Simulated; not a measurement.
Start of a relaxation of Cu2ZnGeS4 (kesterite start, 64-atom cell) (held in this type by symmetry, stable or not):

```
CELL_PARAMETERS angstrom
     10.72000     0.00000     0.00000
      0.00000    10.72000     0.00000
      0.00000     0.00000    10.65000
ATOMIC_POSITIONS crystal
  Cu 0.00000 0.00000 0.00000
  Cu 0.50000 0.00000 0.00000
  Cu 0.00000 0.50000 0.00000
  Cu 0.25000 0.25000 0.50000
  Cu 0.50000 0.50000 0.00000
  Cu 0.75000 0.25000 0.50000
  Cu 0.25000 0.75000 0.50000
  Cu 0.75000 0.75000 0.50000
  Cu 0.00000 0.25000 0.25000
  Cu 0.50000 0.25000 0.25000
  Cu 0.00000 0.75000 0.25000
  Cu 0.25000 0.50000 0.75000
  Cu 0.50000 0.75000 0.25000
  Cu 0.75000 0.50000 0.75000
  Cu 0.25000 0.00000 0.75000
  Cu 0.75000 0.00000 0.75000
  Zn 0.25000 0.00000 0.25000
  Zn 0.75000 0.00000 0.25000
  Zn 0.25000 0.50000 0.25000
  Zn 0.50000 0.25000 0.75000
  Zn 0.75000 0.50000 0.25000
  Zn 0.00000 0.25000 0.75000
  Zn 0.50000 0.75000 0.75000
  Zn 0.00000 0.75000 0.75000
  Ge 0.00000 0.00000 0.50000
  Ge 0.50000 0.00000 0.50000
  Ge 0.00000 0.50000 0.50000
  Ge 0.25000 0.25000 0.00000
  Ge 0.50000 0.50000 0.50000
  Ge 0.75000 0.25000 0.00000
  Ge 0.25000 0.75000 0.00000
  Ge 0.75000 0.75000 0.00000
  S  0.12150 0.37800 0.12800
  S  0.62150 0.37800 0.12800
  S  0.12150 0.87800 0.12800
  S  0.37150 0.62800 0.62800
  S  0.62150 0.87800 0.12800
  S  0.87150 0.62800 0.62800
  S  0.37150 0.12800 0.62800
  S  0.87150 0.12800 0.62800
  S  0.12800 0.12850 0.37200
  S  0.62800 0.12850 0.37200
  S  0.12800 0.62850 0.37200
  S  0.37800 0.37850 0.87200
  S  0.62800 0.62850 0.37200
  S  0.87800 0.37850 0.87200
  S  0.37800 0.87850 0.87200
  S  0.87800 0.87850 0.87200
  S  0.12850 0.87200 0.62800
  S  0.62850 0.87200 0.62800
  S  0.12850 0.37200 0.62800
  S  0.37850 0.12200 0.12800
  S  0.62850 0.37200 0.62800
  S  0.87850 0.12200 0.12800
  S  0.37850 0.62200 0.12800
  S  0.87850 0.62200 0.12800
  S  0.12200 0.12150 0.87200
  S  0.62200 0.12150 0.87200
  S  0.12200 0.62150 0.87200
  S  0.37200 0.37150 0.37200
  S  0.62200 0.62150 0.87200
  S  0.87200 0.37150 0.37200
  S  0.37200 0.87150 0.37200
  S  0.87200 0.87150 0.37200
```

Method: PBE (plane waves to 420 eV, PAW). No spin–orbit coupling. Its k-point mesh 2×2×2, Fermi–Dirac width 0.01 eV.

Held fixed: nothing of the cell; free forces relaxed under 0.03 eV/Å.

### Question
What does it relax into, and how much energy is released?

### Answer
The energy falls by 1.328 eV, and the end has space group I-4, which the start had and the run cannot lower.

```
CELL_PARAMETERS angstrom
     10.71074     0.00000     0.00000
      0.00000    10.71074     0.00000
      0.00000     0.00000    10.66530
ATOMIC_POSITIONS crystal
  Cu 0.00000 0.00000 0.00000
  Cu 0.50000 0.00000 0.00000
  Cu 0.00000 0.50000 0.00000
  Cu 0.25000 0.25000 0.50000
  Cu 0.50000 0.50000 0.00000
  Cu 0.75000 0.25000 0.50000
  Cu 0.25000 0.75000 0.50000
  Cu 0.75000 0.75000 0.50000
  Cu 0.00000 0.25000 0.25000
  Cu 0.50000 0.25000 0.25000
  Cu 0.00000 0.75000 0.25000
  Cu 0.25000 0.50000 0.75000
  Cu 0.50000 0.75000 0.25000
  Cu 0.75000 0.50000 0.75000
  Cu 0.25000 0.00000 0.75000
  Cu 0.75000 0.00000 0.75000
  Zn 0.25000 0.00000 0.25000
  Zn 0.75000 0.00000 0.25000
  Zn 0.25000 0.50000 0.25000
  Zn 0.50000 0.25000 0.75000
  Zn 0.75000 0.50000 0.25000
  Zn 0.00000 0.25000 0.75000
  Zn 0.50000 0.75000 0.75000
  Zn 0.00000 0.75000 0.75000
  Ge 0.00000 0.00000 0.50000
  Ge 0.50000 0.00000 0.50000
  Ge 0.00000 0.50000 0.50000
  Ge 0.25000 0.25000 0.00000
  Ge 0.50000 0.50000 0.50000
  Ge 0.75000 0.25000 0.00000
  Ge 0.25000 0.75000 0.00000
  Ge 0.75000 0.75000 0.00000
  S  0.12393 0.37151 0.12330
  S  0.62393 0.37151 0.12330
  S  0.12393 0.87151 0.12330
  S  0.37393 0.62151 0.62330
  S  0.62393 0.87151 0.12330
  S  0.87393 0.62151 0.62330
  S  0.37393 0.12151 0.62330
  S  0.87393 0.12151 0.62330
  S  0.12151 0.12607 0.37670
  S  0.62151 0.12607 0.37670
  S  0.12151 0.62607 0.37670
  S  0.37151 0.37607 0.87670
  S  0.62151 0.62607 0.37670
  S  0.87151 0.37607 0.87670
  S  0.37151 0.87607 0.87670
  S  0.87151 0.87607 0.87670
  S  0.12607 0.87849 0.62330
  S  0.62607 0.87849 0.62330
  S  0.12607 0.37849 0.62330
  S  0.37607 0.12849 0.12330
  S  0.62607 0.37849 0.62330
  S  0.87607 0.12849 0.12330
  S  0.37607 0.62849 0.12330
  S  0.87607 0.62849 0.12330
  S  0.12849 0.12393 0.87670
  S  0.62849 0.12393 0.87670
  S  0.12849 0.62393 0.87670
  S  0.37849 0.37393 0.37670
  S  0.62849 0.62393 0.87670
  S  0.87849 0.37393 0.37670
  S  0.37849 0.87393 0.37670
  S  0.87849 0.87393 0.37670
```
